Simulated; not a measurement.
**GaP under a change: biaxial strain −2.08 %, plane normal [111], relaxed out of plane**

Start from GaP in the zinc blende structure (space group F-43m, No. 216; a = 5.506 Å). Axes: x, y, z lie along the cube axes.

One thing is altered: biaxial strain −2.08 %, plane normal [111], relaxed out of plane (Cartesian); in-plane vectors clamped, the third vector and the atoms free.

Level of theory: PBE, PAW, 420 eV (without spin-orbit coupling). Settings: 10×10×10 k-points, 0.05 eV Fermi–Dirac smearing.

Space group: R3m (No. 160) (base F-43m (No. 216))
Shortest interatomic distance: 4.444 bohr (base 4.505 bohr)
Energy relative to the base (free energy F): +11 meV/atom
Pressure (mean of the normal stresses, compression positive): 2.75 GPa (base 0.01 GPa)
Band gap: 1.46 eV (base 1.58 eV)
Gap character: indirect, Γ → F–Γ (13 % along) (base direct at Γ)
Smallest direct gap: 1.71 eV (base 1.58 eV)
Valence-band top at Γ (three highest levels, from the VBM): 0.00, 0.00, -0.25 eV (base 0.00, 0.00, 0.00 eV)
Valley order (the lowest conduction-band minima on the path, energy above the VBM, named in the base's zone): a point along [100], about 1.0 Å⁻¹ from Γ 1.46 eV; L along [1-11] 1.49 eV; Γ 1.71 eV; L along [111] 1.90 eV (base Γ 1.58 eV; L along ⟨111⟩ 1.58 eV; a point along ⟨100⟩, about 1.0 Å⁻¹ from Γ 1.64 eV)
Out-of-plane strain: +0.91 %
Ratio −ε⊥/ε∥: 0.44

Final structure (turned so that z lies along the plane normal):

```yaml
crystal:
  lattice:
    - [3.81234, 0.00000, 0.00000]
    - [1.90617, 3.30158, 0.00000]
    - [1.90617, -1.10053, 3.20776]
  atoms:
    - { symbol: Ga, position: [0.99725, 0.00138, 0.00413] }
    - { symbol: P, position: [0.50275, 0.24862, 0.74587] }
```

Cost of the whole job for the changed cell (relaxation, final SCF and bands): around 40 core-seconds (rough).

Stability against distortions was not tested. The real GaP has an indirect gap at ambient pressure; PBE orders its close-lying valleys differently. k-point labels follow each cell's own Brillouin zone.
